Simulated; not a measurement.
The reference is As in the A7 type structure (space group R-3m, No. 166; layered).

```
As
1.0
    1.89202     1.09236     3.36884
   -1.89202     1.09236     3.36884
    0.00000    -2.18472     3.36884
As
2
Direct
  0.23031   0.23031   0.23031
  0.76969   0.76969   0.76969
```

Calculations: PBE-D3(BJ), PAW, 420 eV (scalar-relativistic without spin-orbit coupling), earlier PAW set.

Before the change:

```
Property                         Result
-----------------------------  --------
Shortest interatomic distance  253.5 pm
```

Modification: a free-standing slab of 3 layers (6 atoms, 2 a layer) is cut normal to the stacking axis, with 15 Å of vacuum and the in-plane cell relaxed.

Problem. What happens to the excess energy per area of both faces, shortest interatomic distance and thickness between the outermost nuclei?

Solution. The excess energy per area of both faces (slab less bulk energy over the cell's area: twice a surface energy) comes out as 0.8 J/m² (uncertain by up to 0.08 J/m²); the shortest interatomic distance decreases by 2.5 pm (253.5 pm → 251.0 pm); the thickness between the outermost nuclei is 8.36 Å.

The excess energy carries the mismatch between the slab's and the bulk's meshes. Stability against distortions was not tested.
